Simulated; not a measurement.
**Effect of electrons 7.0×10^21 cm⁻³ on LiNbO2**

The reference is LiNbO$_{2}$ (space group P6_3/mmc, No. 194; a = 2.892 Å, c = 10.393 Å).

The change: 0.527 electrons added to each cell, a density of 7.0×10^21 cm⁻³, with a uniform compensating background at fixed cell and a 300 K Fermi–Dirac width.

The values are results of PBEsol (PAW; 420 eV plane waves; without spin-orbit coupling), not measurements. k-mesh 18×18×5 (Γ-centred); smearing 0.0259 eV (Fermi–Dirac).

| quantity | base | changed | shift |
|---|---|---|---|
| gap between the host's bands | 1.66 eV | 1.73 eV | +0.065 eV |
| largest internal atomic displacement | – | 0.047 Å | – |
| Fermi level relative to the doped band's edge (positive inside the band; to 0.05 eV) | – | +0.20 eV | – |

Final structure:

```xyz
8
Lattice="2.8921 0.0000 0.0000 -1.4460 2.5046 0.0000 0.0000 0.0000 10.3926" Properties=species:S:1:pos:R:3 pbc="T T T"
Li     0.0000     0.0000     0.0000
Li     0.0000     0.0000     5.1963
Nb     0.0000     1.6697     7.7945
Nb     1.4460     0.8349     2.5982
O      0.0000     1.6697     1.2348
O      1.4460     0.8349     9.1578
O      1.4460     0.8349     6.4311
O      0.0000     1.6697     3.9615
```
Cell charge -0.526957.

Charged cell with a jellium background: band edges are those of the host's band count, energies are not comparable with the neutral cell, and many-body gap narrowing is missing. No phonon test of stability was made.
